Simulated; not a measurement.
A structure of (Si)3/(Ge)3 zinc blende (111) superlattice on Si off equilibrium:

```yaml
crystal:
  lattice:
    - [3.86787, 0.00000, 0.00000]
    - [-1.93394, 3.34968, 0.00000]
    - [0.00000, 0.00000, 19.80254]
  atoms:
    - { symbol: Si, position: [0.00000, 0.00000, 0.00000] }
    - { symbol: Si, position: [0.00000, 0.00000, 0.11961] }
    - { symbol: Si, position: [0.33333, 0.66667, 0.15948] }
    - { symbol: Si, position: [0.33333, 0.66667, 0.27909] }
    - { symbol: Si, position: [0.66667, 0.33333, 0.31896] }
    - { symbol: Si, position: [0.66667, 0.33333, 0.43857] }
    - { symbol: Ge, position: [0.00000, 0.00000, 0.48024] }
    - { symbol: Ge, position: [0.00000, 0.00000, 0.61063] }
    - { symbol: Ge, position: [0.33333, 0.66667, 0.65409] }
    - { symbol: Ge, position: [0.33333, 0.66667, 0.78448] }
    - { symbol: Ge, position: [0.66667, 0.33333, 0.82794] }
    - { symbol: Ge, position: [0.66667, 0.33333, 0.95833] }
```

The numbers are results of PBE (plane waves to 420 eV, PAW), not measurements. Scalar-relativistic, without spin–orbit coupling. Its k-point mesh 9×9×2, Fermi–Dirac width 0.01 eV.

Q: What forces act on the atoms (eV/Å, in the order given), and what is the pressure?

A: 
| atom | Fx | Fy | Fz |
|---|---|---|---|
| Si1 | 0.000 | 0.000 | 0.063 |
| Si2 | 0.000 | 0.000 | -0.008 |
| Si3 | 0.000 | 0.000 | -0.016 |
| Si4 | 0.000 | 0.000 | 0.016 |
| Si5 | 0.000 | 0.000 | 0.008 |
| Si6 | 0.000 | 0.000 | -0.063 |
| Ge7 | 0.000 | 0.000 | 0.564 |
| Ge8 | 0.000 | 0.000 | -0.746 |
| Ge9 | 0.000 | 0.000 | 0.743 |
| Ge10 | 0.000 | 0.000 | -0.743 |
| Ge11 | 0.000 | 0.000 | 0.746 |
| Ge12 | 0.000 | 0.000 | -0.564 |

Pressure: 2.79 GPa.
